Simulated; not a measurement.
The parent structure is SnS (space group Pnma, No. 62; a = 10.912 Å, b = 3.954 Å, c = 4.111 Å).

Method: PBEsol-D3(BJ) (PAW, scalar-relativistic without spin-orbit coupling), earlier PAW set.

Carriers are added at fixed cell with a uniform background; the Fermi–Dirac width is that of 300 K.

One change was made to it. Results:

The gap between the host's bands goes from 0.30 eV to zero; the largest internal atomic displacement comes out as 0.954 Å.

Which change produced these results?
(A) holes 1.0×10^22 cm⁻³
(B) holes 5.0×10^21 cm⁻³
(C) electrons 5.0×10^21 cm⁻³
(D) electrons 1.0×10^22 cm⁻³

A, holes 1.0×10^22 cm⁻³. For comparison, the largest internal atomic displacement in the other runs: electrons 1.0×10^22 cm⁻³ gives 0.109 Å; electrons 5.0×10^21 cm⁻³ gives 0.065 Å; holes 5.0×10^21 cm⁻³ gives 0.036 Å.

Carriers are added with a uniform compensating background; total energy and stress of such cells depend on the potential's zero and are not compared; many-body gap narrowing is missing at this level. Whether these cells are dynamically stable was not tested. The final runs are not spin-polarised. A zero or small gap of SnS can be the functional's error rather than a property of the material.
